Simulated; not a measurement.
A computed series for Mg2Si: response to strain

The reference is Mg2Si (space group Fm-3m, No. 225; a = 6.3397 Å). Axes: x, y, z lie along the cube axes.

Strains are applied to the cell and any free atomic positions relax; under biaxial strain the out-of-plane vector relaxes too.

All numbers come from r2SCAN, PAW, 500 eV (without spin-orbit coupling), earlier PAW set.

Notes on the quantities. energy relative to the base: free energy F.

```tsv
case	gap character	energy relative to the base	volume per atom	band gap
base	indirect, Γ → X	0 meV/atom	21.23 Å³	0.45 eV
biaxial strain +2.41 %, plane normal [001], relaxed out of plane	indirect, Γ → M	+10 meV/atom	22.09 Å³	0.30 eV
biaxial strain −4.44 %, plane normal [110], relaxed out of plane	–	+41 meV/atom	19.77 Å³	zero
biaxial strain −2.74 %, plane normal [111], relaxed out of plane	indirect, Γ → F	+15 meV/atom	20.32 Å³	0.25 eV
biaxial strain −1.08 %, plane normal [111], relaxed out of plane	indirect, Γ → F	+2.2 meV/atom	20.87 Å³	0.39 eV
isotropic strain −0.74 %	indirect, Γ → X	+2.0 meV/atom	20.77 Å³	0.42 eV
isotropic strain +5.93 %	indirect, Γ → X	+103 meV/atom	25.24 Å³	0.50 eV
uniaxial strain ε_xx = +2.38 %	indirect, Γ → X	+4.6 meV/atom	21.74 Å³	0.40 eV
uniaxial strain ε_zz = +1.50 %	indirect, Γ → X	…	21.55 Å³	0.42 eV
tensor shear ε_xy = +0.32 %	indirect, Γ → X	+0.1 meV/atom	21.23 Å³	0.43 eV
```

What belongs in the blanks?


- uniaxial strain ε_zz = +1.50 %, energy relative to the base: +1.9 meV/atom

The mesh was chosen for an insulator and is coarse for the gapless case. Stability against distortions was not tested. The final runs are not spin-polarised. The zero or small gap of Mg2Si under biaxial strain −4.44 %, plane normal [110], relaxed out of plane and Mg2Si under biaxial strain −2.74 %, plane normal [111], relaxed out of plane can change with the level of theory. Labels are those of the standard path for the cell's own space group.
